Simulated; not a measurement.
## What isotropic strain −3.00 % does to PbS

Start from PbS in the rock salt structure (space group Fm-3m, No. 225; a = 5.975 Å).

One thing is altered: every lattice vector is shortened by 3.00 %, atoms relaxed at fixed cell.

Computed with r2SCAN, without spin-orbit coupling. k-mesh 10×10×10 (Γ-centred); smearing 0.05 eV (Fermi–Dirac).

| quantity | base | changed | shift |
|---|---|---|---|
| volume per atom | 26.66 Å³ | 24.33 Å³ | -2.33 Å³ |
| space group | Fm-3m (No. 225) | Fm-3m (No. 225) | – |
| shortest interatomic distance | 2.987 Å | 2.898 Å | -0.0896 Å |
| energy relative to the base (free energy F) | 0 meV/atom | +43 meV/atom | +43 meV/atom |
| band gap | 0.69 eV | 0.31 eV | -0.38 eV |
| gap character | direct at L | direct at L | – |
| mean gap deformation potential ΔEg/Δln V | – | +4.2 eV | – |
| width of the top valence band | 3.46 eV | 4.25 eV | +0.79 eV |
| electron mass | 0.19 mₑ along k, 0.17 mₑ across (at L) | 0.096 mₑ along k, 0.16 mₑ across (at L) | – |
| valley order (the lowest conduction-band minima on the path, energy above the VBM, named in the base's zone) | L along ⟨111⟩ 0.69 eV; a point along ⟨110⟩, about 0.6 Å⁻¹ from Γ 1.58 eV | L along ⟨111⟩ 0.31 eV; a point along ⟨110⟩, about 0.7 Å⁻¹ from Γ 1.31 eV | – |

Cost of the whole job for the changed cell (relaxation, final SCF and bands): around 13 core-seconds (rough).

Spin-orbit coupling, missing from the scalar runs, can matter with Pb. Effective masses come from finite differences of ±0.01 Å⁻¹. Along k means along the line from Γ to the band edge. Stability against distortions was not tested.
